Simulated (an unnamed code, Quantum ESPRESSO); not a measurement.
# One structure in several programs: Li3N (P6/mmm, 4 atoms in the cell)

Zone-centre phonon calculation.

```
Li3N
1.0
    3.57255     0.00000     0.00000
   -1.78628     3.09392     0.00000
    0.00000     0.00000     3.81494
Li N
3 1
Direct
  0.00000   0.00000   0.50000
  0.33333   0.66667   0.00000
  0.66667   0.33333   0.00000
  0.00000   0.00000   0.00000
```

Shared settings, as the unnamed code writes them: kpoints.mp_grid.grid = 6 6 5; scf.occupations.method = fixed. Potentials and cutoffs stand in the table.

| code | model | highest zone-centre frequency, without LO-TO term (cm⁻¹) | mean ε∞ at this mesh | cutoff |
|---|---|---|---|---|
| unnamed code | PBE, PAW files | 711 | 5.87 | 30.9 Ry |
| Quantum ESPRESSO | PBE, SSSP 1.1.2 efficiency (PBE) pseudopotentials | 712 | 5.96 | 45 Ry |

The spread over the programs that give each value: highest zone-centre frequency, without LO-TO term within 1.0 cm⁻¹; mean ε∞ at this mesh within 0.09 .

Both programs also find one imaginary zone-centre mode (103i cm⁻¹ in the unnamed code, 105i cm⁻¹ in Quantum ESPRESSO), so this symmetric structure is a saddle point at this level and cell, not a minimum.

The starting cell comes from a database of computed structures (which also holds hypothetical and non-ambient phases and stackings), without a prior relaxation at this level. Its lattice was rescaled by a random factor within 2.5 % of one.

Keys are those of the unnamed code.
